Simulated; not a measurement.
MgH2 (rutile type), cell Mg24H48, at 450 K and a fixed volume of 10.28 Å³/atom (total pressure 1.5 GPa in the classical run, on this k-sampling). Method: PBE (plane waves, PAW). k-points: Γ only. The nuclei were sampled twice by Langevin dynamics: as classical particles (1.8 ps), and as quantum particles by path-integral MD with a ring of 7 beads (1.3 ps). The classical run's thermal shifts were scaled from its mean of 446 K to the target. k_BT = 38.8 meV.

```
quantity                                                              classical nuclei  quantum nuclei
--------------------------------------------------------------------  ----------------  --------------
kinetic energy of the nuclei (meV/atom)                                            ___             ___
potential energy above the static lattice (meV/atom)                               ___             ___
pressure above the static lattice's (GPa)                                  1.36 ± 0.02             ___
U_iso of H (mean-square displacement along one axis)                          0.020 Å²             ___
U_iso of Mg (mean-square displacement along one axis)                              ___             ___
H-Mg bond: mean and spread (Å)                                            1.972, 0.117             ___
shift of the gap at the cell's Γ point from the static lattice (meV)              -880             ___
```

Q: Complete the blanks.

A: 
- kinetic energy of the nuclei (meV/atom), classical nuclei: 58
- kinetic energy of the nuclei (meV/atom), quantum nuclei: 87
- potential energy above the static lattice (meV/atom), classical nuclei: 59 ± 1
- potential energy above the static lattice (meV/atom), quantum nuclei: 87 ± 1
- pressure above the static lattice's (GPa), quantum nuclei: 2.16 ± 0.01
- U_iso of H (mean-square displacement along one axis), quantum nuclei: 0.028 Å²
- U_iso of Mg (mean-square displacement along one axis), classical nuclei: 0.012 Å²
- U_iso of Mg (mean-square displacement along one axis), quantum nuclei: 0.012 Å²
- H-Mg bond: mean and spread (Å), quantum nuclei: 1.977, 0.142
- shift of the gap at the cell's Γ point from the static lattice (meV), quantum nuclei: -1100
